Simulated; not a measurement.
The reference is KNbO3 (space group P4mm, No. 99; a = 3.969 Å, c = 4.067 Å).

Modification: cell and atoms relaxed at a pressure of 0.3 GPa.

Levels (PAW): PBEsol (420 eV, without spin-orbit coupling); r2SCAN (500 eV, without spin-orbit coupling); HSE06 (420 eV, no spin-orbit coupling).

One geometry, relaxed with PBEsol, under each level:

```json
[
 {"level": "PBEsol", "band gap": "1.57 eV", "lowest conduction level above the VBM at special points": "Γ 1.57 eV; Z 1.68 eV; X 2.30 eV; R 4.28 eV", "pressure": "0.30 GPa"},
 {"level": "r2SCAN", "band gap": "…", "lowest conduction level above the VBM at special points": "…", "pressure": "…"},
 {"level": "HSE06", "band gap": "2.91 eV", "lowest conduction level above the VBM at special points": "Γ 2.91 eV; Z 3.02 eV; X 3.64 eV", "pressure": "–"}
]
```

### Question
Give the withheld r2SCAN results.

### Answer

- r2SCAN, band gap: 2.01 eV
- r2SCAN, lowest conduction level above the VBM at special points: Γ 2.01 eV; Z 2.11 eV; X 2.71 eV; R 4.67 eV
- r2SCAN, pressure: 1.75 GPa

Single points use the geometry relaxed with PBEsol. Their cutoffs differ, which shifts pressures a little. The hybrid gap comes from the SCF mesh plus the semilocal run's edge points and a few special points and is an upper bound. Load acts through the strain it causes; cell and atoms are relaxed under it. Stability against distortions was not tested. This is not the structure that KNbO3 has at room temperature and ambient pressure.
